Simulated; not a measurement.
# Worked sum: surface energy of the Li(100) slab, the mean of its two faces

This concerns the surface energy of the Li(100) slab, the mean of its two faces. Reaction: 15 Li (bcc) → cell A.

A: a slab of Li (bcc, Im-3m) cut along (100), 15 atoms, square cell of 3.44 Å (11.8 Å²), symmetry P4/mmm within 0.02 Å, 24.1 Å thick under 16 Å of vacuum, in-plane vectors held at the crystal's; planes from bottom to top: Li × 15; all atoms within 0.5 Å of the crystal's sites, in a cell too small to show a reconstruction; spin state with PBE: run without spin.

The program with PAW potentials; structures come from PBE relaxations, nuclei static, no net charge. The program runs with its default PAW set. Other levels take these structures. The lattices are those relaxed with PBE, so at other levels the solids can be strained, which adds to the spread. A dispersion term (D3(BJ), or D4 for r2SCAN) was computed beside these levels and is taken off wherever the name lacks it.

Total energies of the cells in eV, at zero smearing width. They compare only within one column; the weights balance every element.

```
cell             atoms  weight       r2SCAN   PBE+D3(BJ)
---------------  -----  ------  -----------  -----------
A: Li(100) slab     15      +1  -3076.31079  -3071.92820
Li (bcc)             1     −15   -205.13359   -204.85620
```

r2SCAN: (-3076.31079) − 15 × (-205.13359) = 0.6931 eV; dividing by 2 × 11.817 Å² and converting at 16.022 J/m² per eV/Å² gives 0.47 J/m².

PBE+D3(BJ): (-3071.92820) − 15 × (-204.85620) = 0.9148 eV; dividing by 2 × 11.817 Å² and converting at 16.022 J/m² per eV/Å² gives 0.62 J/m².
